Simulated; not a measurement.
# A computed series for BP: alloy series

Take BP in the zinc blende structure (space group F-43m, No. 216; a = 4.520 Å) as the base.

The other end (x = 1) is LiP in the zinc blende structure (space group F-43m, No. 216; a hypothetical phase, not in the database extracts checked): 20.18 Å³/atom, gap zero; this end may not be an ambient phase.

Li replaces a fraction x of B; each row is one arrangement (x, atoms in the cell, starting space group or random), fully relaxed.

Level of theory: PBEsol (PAW, spin-orbit coupling left out).

Notes on the quantities. mixing energy: to 0.01 eV only: unlike meshes or grids; against an end that may be hypothetical; deviation of the volume from the linear: Vegard-type) interpolation.

| case | mixing energy | shortest interatomic distance | deviation of the volume from the linear |
|---|---|---|---|
| base | – | 1.957 Å | – |
| x(Li) = 0.25, 8 atoms, P-4m2 | -0.19 eV/atom | 1.932 Å | -2.6 % |
| x(Li) = 0.25, 8 atoms, I-42m | +0.05 eV/atom | 1.956 Å | -5.9 % |
| x(Li) = 0.75, 8 atoms, P-4m2 | -0.61 eV/atom | 1.897 Å | -17.1 % |

These are small ordered cells, not random alloys; other orderings at the same x differ. Whether these cells are dynamically stable was not tested. The final runs are not spin-polarised. Under x(Li) = 0.25, 8 atoms, P-4m2 and x(Li) = 0.75, 8 atoms, P-4m2 the cell changed shape so far that it is another structure.
